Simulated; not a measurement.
A bare CoAl wire along [100], square section, 5 atoms a period (one Co and four Al, so Al₄Co and not the 1:1 of the bulk), relaxed period 2.539 Å, atoms relaxed at each strain.

```csv
strain,energy (meV a period),axial force (nN)
-0.015,+21.5,-1.86
+0.015,+19.6,+1.61
```

Calculation: PBE (plane waves to 420 eV, PAW). Mesh 1×1×22. No spin polarisation, so a magnetic state wasn't tested. Isolated but for its images some 11 Å away. An idealised model, cut from the bulk lattice. Symmetry and one short period hold its shape; lower forms weren't sought. Buckling under compression is shut out by symmetry and the short period. Energies are free energies at a Fermi–Dirac width of 0.05 eV, from the unstrained cell.

Largest distance between nuclei across the axis 4.2 Å.

**Question.** Work out the axial stiffness dF/dε in two ways, and what it means for a modulus.

**Answer.** From the forces: (+1.61 − (-1.86))/0.030 = 116 nN. From the energies: (E₊ + E₋)/(ε² c) = 0.0411 eV/(0.015² × 2.539 Å) = 71.9 eV/Å = 115 nN. The two agree to within 1 %. A modulus needs an area, which is a convention at this size: a disc as wide as the nuclei (4.2 Å) gives 837 GPa, one 2.5 Å wider 329 GPa.
